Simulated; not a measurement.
AlN in the zinc blende type, held in plane at the (001) lattices named and relaxed along the normal. Left out are strains over 5 % and unequal in-plane strains.

Values marked by level come from PBE (plane waves to 420 eV, PAW); r2SCAN (plane waves to 500 eV, PAW); PBE with spin-orbit coupling (plane waves to 420 eV, PAW); HSE06 (plane waves to 420 eV, PAW); HSE06 with spin-orbit coupling (plane waves to 420 eV, PAW). Geometries and values that name no level are of the first. Values not marked SOC have no spin–orbit coupling; PBE gaps are too small against experiment. HSE06 ran on meshes of its own (7×7×5, 6×6×4, 6×6×5, 5×5×4); its edges and gaps are taken over the mesh and over extra points off it, mostly where PBE has its edges.

```tsv
in-plane lattice of	in-plane strain (%)	strain along the normal (%)
AlN -2 %	-2.000	2.02
SiC	-0.5300	0.54
GaN -3 %	0.2100	-0.22
AlN +1 %	1.000	-1.08
AlN +2 %	2.000	withheld
GaN -1 %	2.270	-2.54
AlN +3 %	3.000	-3.42
GaN	3.300	-3.79
```

Question: Fit y = a + b x to the rows shown by least squares, with x the second column and y the third, and predict the withheld row.

Answer: The fit gives a = -0.071 and b = -1.10, with a root-mean-square miss of 0.074 on the rows shown. At x = 2.000 the line with these rounded coefficients predicts -2.27; the run gives -2.22, a miss of -0.05.
